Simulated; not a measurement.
## PtS2: isotropic strain −3.00 %

The reference is PtS$_{2}$ in the CdI2 type structure (space group P-3m1, No. 164; a = 3.560 Å, c = 4.382 Å; layered; relaxed with 0.1 eV smearing).

Now apply this change: every lattice vector is shortened by 3.00 %; the atoms relax in the strained cell.

Computed with PBEsol-D3(BJ) (plane waves to 420 eV, PAW, no spin-orbit coupling). Γ-centred 19×19×13 mesh, Fermi–Dirac width 0.1 eV.

- Volume per atom: 14.63 Å³ (base 16.03 Å³)
- Space group: P-3m1 (No. 164) (base P-3m1 (No. 164))
- Energy relative to the base (free energy F): +48 meV/atom
- Band gap: zero (base zero)
- Largest internal atomic displacement: 0.072 Å

Cost of the whole job for the changed cell (relaxation, final SCF and bands): around 40 core-seconds (rough).

Stability against distortions was not tested. The final runs are not spin-polarised. This level pulls the layers much closer together than in real PtS2, which is a semiconductor; the zero gaps and the strain response here belong to that collapsed cell.

The program is a first-principles code.
